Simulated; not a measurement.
Where the default PAW files enter, the runs use the earlier of the program's two default sets.

```xyz
9
Lattice="4.9150 0.0000 0.0000 -2.4575 4.2565 0.0000 0.0000 0.0000 5.4313" Properties=species:S:1:pos:R:3 pbc="T T T"
Si     2.3047     0.0000     0.0000
Si    -1.1523     1.9959     1.8104
Si     1.3051     2.2606     3.6209
O      0.7800     3.6428     4.2630
O     -1.0873     3.1106     0.6421
O      0.3073     1.7596     2.4525
O      3.2375     0.6137     1.1683
O      1.3702     1.1459     4.7892
O      2.7648     2.4969     2.9788
```

Space group of this cell: P3_121. The cell is taken as given.

The current runs along the normal of the first two printed vectors, the (001) plane. All runs by the program, plane waves and PAW, without spin-orbit coupling; the base is r2SCAN.

| run | mean pressure (GPa) | gap (eV) | mid-gap κ (1/Å) |
|---|---|---|---|
| base | 0.1 | 6.61 | 0.515 |
| all lengths scaled by 0.98 | 13.8 | 7.02 | 0.536 |
| all lengths scaled by 1.02 | -10.6 | 6.15 | 0.494 |
| lda in place of r2scan | -1.9 | … | … |
| lengths across the current scaled by 0.98, ions clamped | 8.8 | 6.88 | 0.526 |
| lengths across the current scaled by 1.02, ions clamped | -7.3 | … | … |
| lengths along the current scaled by 0.97, ions clamped | 6.7 | 6.79 | 0.529 |
| lengths along the current scaled by 1.03, ions clamped | -5.7 | … | … |
| pbesol in place of r2scan | 2.7 | 5.83 | 0.488 |

Q: What belongs in the gaps?

A: 
- lda in place of r2scan, gap (eV): 5.71
- lda in place of r2scan, mid-gap κ (1/Å): 0.484
- lengths across the current scaled by 1.02, ions clamped, gap (eV): 6.30
- lengths across the current scaled by 1.02, ions clamped, mid-gap κ (1/Å): 0.504
- lengths along the current scaled by 1.03, ions clamped, gap (eV): 6.38
- lengths along the current scaled by 1.03, ions clamped, mid-gap κ (1/Å): 0.500
